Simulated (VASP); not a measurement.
**TiS2: energy against strain**

TiS2 (1T layered, P-3m1, 20.596 Å³/atom and stress up to 0.18 GPa in the relaxed cell, c along z) under an equal strain ε along x and y, with z held. PBE in VASP (plane waves, PAW), 480 eV, 16×16×8 Γ-centred mesh, Methfessel-Paxton smearing 0.10 eV; ions are relaxed, or left where forces stay under 0.02 eV/Å, within the symmetry of each cell. Against the start cell, which lies near the measured one, the relaxed cell differs by 7.6 % in volume and 7.8 % in c; the values below rest on it.

Here s stands for strain and y for E less E0.

| strain (%) | E less E0 (meV/atom) |
|---|---|
| -3.00 | ? |
| -2.00 | 10.24 |
| -1.50 | 6.03 |
| -1.00 | 2.94 |
| 0.00 | 0.00 |
| 1.50 | 2.43 |
| 2.00 | 5.07 |

Q: Fit y against s with a parabola, and predict the withheld value at s = -3.00.

A: Least squares gives y = -0.111 - 1.2486·s + 1.9355·s². Residuals (row less fit): 0.112, -0.087, -0.133, 0.111, 0.059, -0.064; standard error 0.139 (degrees of freedom: 3). Twice the quadratic coefficient over the volume, 2 × 1.9355 meV × 10⁴ × 0.1602 / 20.596 Å³, is the elastic constants 2(C11 + C12) = about 300 GPa. At the withheld row, y = -0.111 - 1.2486 × (-3.0) + 1.9355 × (-3.0)² = 21.054 meV/atom. The calculation gives 21.80 meV/atom, 0.746 meV/atom above the prediction (3.4 % of the range of y in the table). The row lies outside the fitted rows, so this is an extrapolation. From the scatter of the fitted rows alone, a prediction at this place has a standard error of 0.330 meV/atom, so the miss is 2.3 times that.

A polynomial of degree 3 through the 9 other runs of the series gives 21.86 there, so most of the miss is curvature that the fit leaves out. In a metal these values are sensitive to mesh and smearing; energies are taken to zero smearing, stresses follow the free energy. The runs aren't spin-polarised. For TiS2: without a dispersion term in the relaxation, distances and binding between the weakly bound layers, chains or molecules are unreliable, and so is what depends on them. Rows are the converged runs of the series near zero and its far end, less any whose ions stayed unrelaxed beside relaxed ones; series whose fitted rows scatter by over a few per cent of the range, as at a crossing or softening among them, aren't shown in this form. Most that stay on the fit to the last digits aren't either.
